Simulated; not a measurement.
## RhSi: isotropic strain −3.00 %

The reference is RhSi (space group Pnma, No. 62; a = 5.5372 Å, b = 3.0610 Å, c = 6.3690 Å; relaxed here with PBEsol from a computed database's cell, its experimental status unchecked).

One thing is altered: an isotropic linear strain of −3.00 %; the atoms relax in the strained cell.

Calculations: PBEsol/PAW, scalar-relativistic without spin-orbit coupling. Settings: 9×15×8 k-points, 0.05 eV Fermi–Dirac smearing.

| quantity | base | changed | shift |
|---|---|---|---|
| volume per atom | 13.49 Å³ | 12.32 Å³ | -1.178 Å³ |
| shortest interatomic distance | 2.409 Å | 2.345 Å | -0.064 Å |
| energy relative to the base (free energy F) | 0 meV/atom | +85 meV/atom | +85 meV/atom |
| pressure (mean of the normal stresses, compression positive) | 0.0 GPa | 25.3 GPa | +25.3 GPa |
| band gap | zero | zero | – |
| largest internal atomic displacement | – | 0.023 Å | – |

Whether these cells are dynamically stable was not tested. All final runs are without spin polarisation. Both cells are metallic, with filled and empty bands overlapping by about 0.2 eV.
